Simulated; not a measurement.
The reference is CaF2 in the fluorite structure (space group Fm-3m, No. 225).

```
CaF2
1.0
    0.00000     2.75548     2.75548
    2.75548     0.00000     2.75548
    2.75548     2.75548     0.00000
Ca F
1 2
Cartesian
  0.00000   0.00000   0.00000
  4.13321   4.13321   4.13321
  1.37774   1.37774   1.37774
```

Cartesian axes are those of the cell as printed.

The values are results of an electronic-structure code, PBE, PAW, cutoff 420 eV, no spin-orbit coupling, not measurements.

Perturbation: the cell is compressed by 4.61 % along x with no lateral relaxation, atoms relaxed at fixed cell.

**Question.** Predict the stress tensor and what it implies for the stiffness.

**Answer.** Stress of the strained cell less that of the base (GPa, compression positive):
```
   7.87    0.00    0.00
   0.00    2.18    0.00
   0.00    0.00    2.18
```

Then −Δσ_ii/ε with ε = -0.0461 gives secant stiffness values (nonlinear terms included at this strain): C11 ≈ 171 GPa, C12 ≈ 47 GPa and C13 ≈ 47 GPa.

As a check, the harmonic strain energy −½ V₀ Δσ:ε is 16 meV/atom; the computed energy rise is 15 meV/atom.

No phonon test of stability was made. The base started in Pca2_1 and relaxed to Fm-3m at this level.
